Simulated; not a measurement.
Given:

```
BP
1.0
    0.00385     2.27171     2.27171
    2.27171     0.00385     2.27171
    2.27171     2.27171     0.00385
B P
1 1
Direct
  0.00006   0.00006   0.00006
  0.24994   0.24994   0.24994
```

These are r2SCAN with spin-orbit coupling, rigid bands (plane waves, PAW) values and carry that method's errors. Condition of this run: uniaxial stress along [111] of -1 GPa (compression positive) (the target of the relaxation). Geometry: cell and atoms relaxed with r2SCAN, then loaded as said.

Q: What conductivity effective mass do dilute holes have at 300 K along a cube axis (x, y or z)?

A: 0.40 mₑ. The stress makes the mass anisotropic: holes are heavier along [111] than across it.

Q: Predict the electron conductivity mass (n e² τ/σ) at 300 K along a cube axis.

A: 0.32 mₑ. Electrons are slightly lighter along [111] than across it.

Q: And the band gap?

A: 1.39 eV at this level; semilocal functionals usually fall short of the measured gap.

Rigid bands, one relaxation time for all states, no polarons.
